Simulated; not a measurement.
Take Ag in the fcc (Cu type) structure (space group Fm-3m, No. 225; a = 4.001 Å; relaxed with 0.1 eV smearing) as the base. Axes: x, y, z lie along the cube axes.

Level of theory: plane-wave PAW DFT at the LDA level (unnamed code 420 eV), no SOC.

Strains are applied to the cell and any free atomic positions relax.

One change was made to it. Results:

The energy goes up by 2.5 meV/atom; the shortest interatomic distance shrinks by 0.040 Å to 2.789 Å; the pressure (mean of the normal stresses, compression positive) hardly moves (0.1 GPa against 0.0 GPa in the base).

Task: What was done to the base?
A. tensor shear ε_xy = +0.29 %
B. tensor shear ε_xy = +1.43 %
C. tensor shear ε_xy = +0.57 %

Result: B, tensor shear ε_xy = +1.43 %. For comparison, the energy relative to the base in the other runs: tensor shear ε_xy = +0.29 % gives +0.1 meV/atom; tensor shear ε_xy = +0.57 % gives +0.4 meV/atom.

Whether these cells are dynamically stable was not tested.
